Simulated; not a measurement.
**Pulling apart fcc Cu on a (100) plane**

A periodic column of 7 atoms of fcc Cu on a (100) plane, 12.7 Å high with a cross-section of 6.59 Å², is opened rigidly by δ between two planes (Cu and Cu) that lie 1.82 Å apart in the crystal; no atom relaxes. E is the energy per area over the closed crystal. It reaches 2.98 J/m² at δ = 3.5 Å and 3.003 J/m² at 7 Å, which is taken as W, the work of separation into unrelaxed faces. Rose's binding relation, made for metals, has E = W·[1 - (1 + t)·exp(-t)] with t = δ/λ, so each row gives a t, and t should be a line through zero in δ. At large t a small error in W moves t much: 1 % in W is about 0.05 at t = 3. Level of theory: PBE (plane waves to 420 eV, PAW). All rows share a 16×16×4 k mesh and Fermi-Dirac smearing of 0.1 eV (energies taken to zero smearing), without spin polarisation or spin-orbit coupling.

| δ (Å) | t | E (J/m²) |
|---|---|---|
| 0.30 | 0.54 | 0.310 |
| 0.45 | 0.82 | 0.595 |
| 0.60 | 1.10 | 0.904 |
| 0.80 | 1.48 | 1.310 |
| 1.00 | 1.87 | 1.675 |
| 1.70 | ? | ? |

**Question.** Fit t against δ with a straight line, and predict the withheld value at δ = 1.70.

**Answer.** With u = δ - 0.63, the rows have u = -0.33000, -0.18000, -0.03000, 0.17000, 0.37000. Means: u 0, t 1.162. About the means, the sum of products is 0.58470 and the sum of squares of u is 0.30800; the slope is their ratio. Least squares gives t = 1.162 + 1.898·u. Residuals (row less fit): 0.004, 0.000, -0.005, -0.005, 0.006; standard error 0.006 (degrees of freedom: 3). The slope gives λ = 0.53 Å, and the line's value at δ = 0 is -0.03, where the relation has zero. The relation's largest opening stress is W/(e·λ) = 3.003/(2.718 × 0.53) × 10 = 21 GPa; the steepest step between computed openings has 21 GPa. At the withheld row, u = 1.07000, so t = 1.162 + 1.898 × 1.07000 = 3.193. The calculation gives 3.28, 0.087 above the prediction (3.2 % of the range of t in the table). The row lies outside the fitted rows, so this is an extrapolation.

 Openings of 0.15, 1.3, 2.2 and 2.8 Å were run too and aren't shown. Only series are tabulated where E rises all the way to W of 0.6 J/m² or more and the shown t lie near a line through zero, so the table doesn't show how often the relation holds.

In energy, the predicted t means E = 3.003 × [1 - (1 + 3.19)·exp(-3.19)] = 2.48 J/m², against 2.52 J/m² from the run.

Each row is one calculation, so residuals can be the form's limits or numerical noise.
